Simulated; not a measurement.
The program is run on a (101) slab of CsPbBr3 (cut from a parent of space group no. 221; 15 atoms in the cell), and the run fails. The aim is a self-consistent single point with DFT, PBE, plane waves, PAW files.

Cell that was meant: a = 6.0153 Å, b = 8.5069 Å, c = 22.5158 Å, α = 90.00°, β = 90.00°, γ = 90.00°.

Part of the input:

Input:
```yaml
  pseudopotentials: { paw: { folder: ./paw }, kind: paw }
scf:
  occupations: { method: cold, width: 0.0073 Ry }
  max_iter: 3
output:
  forces: true
  eigenvalues: true
```

Output, abridged:

```
SCF iter   1: F=—  HF=-77809.483107 eV  |F-HF|=—  |Δ(HF+E_count)|=         —  Δρ=1.58e-2  dr2=1.54e1  ethr=3.10e-3  ⟨swp⟩=11.5  Hψ=4296  notcnv=0
all-band conjugate gradients solve this SCF's bands
preconditioner: auto → Resta (q_TF=auto, 1.901 Å⁻¹)
SCF iter   2: F=—  HF=-77805.666348 eV  |F-HF|=—  |Δ(HF+E_count)|=    3.82e0  S|Δr|=    0.00e0  Δρ=1.95e-2  dr2=7.02e1  ethr=3.10e-3  ⟨swp⟩=19.0  Hψ=4292  notcnv=0  recentre
preconditioner: auto → LDOS
SCF iter   3: F=—  HF=-77807.275635 eV  |F-HF|=—  |Δ(HF+E_count)|=    1.61e0  S|Δr|=    0.00e0  Δρ=1.07e-2  dr2=9.50e0  ethr=3.10e-3  ⟨swp⟩=16.8  Hψ=3521  notcnv=0
Error: did not converge after 3 iterations: dr2 = 9.50e0 (threshold 1.00e-7), under the density mixer `msr1`, which `scf.mixing.algorithm: auto` chose by the deck's other keys (type `scf.mixing.algorithm: msr1` to keep it); raise `scf.max_iter`, which need not help a stalled SCF, or adjust the mixing (`scf.mixing`) or, under a smearing, its width (`scf.occupations.width`, in either direction: another width is another result); this SCF holds its density and magnetisation to the symmetry operations that it keeps, and cannot end on a state that breaks one of them: if the state sought breaks one, re-run with `crystal.symmetry.detect: false`, without `crystal.symmetry.time_reversal: [...]
```

Task: Diagnose the run.

Result: The fault is an iteration limit that is too low. The loop is cut before its threshold is met, so whatever is printed at the end is not self-consistent. To fix it, raise the limit, or leave it to the default. The run ended unconverged after 3 iterations.

The sound input it was made from differs as follows (other fixes are possible):
```diff
-  max_iter: 3
```

With that input, the run converged in 17 iterations: free energy E − TS (on the zero of these files) -77804.4854 eV; pressure averaged over the cell with its vacuum -0.42 GPa; largest force (vector length) 1.740 eV/Å (DFT, PBE, plane waves, PAW files).

On the sound input: the starting cell comes from a database of computed structures (which also holds hypothetical and non-ambient phases and stackings), without a prior relaxation at this level. The slab is cut from that crystal, and its faces are unrelaxed. Its lattice was rescaled in the plane by a random factor within 2.5 % of one. Spin-orbit coupling is off. Spin polarisation is off, though cut faces can carry moments. The two faces of this cut differ, and no dipole correction was used. Forces in this geometry exceed 1 eV/Å.
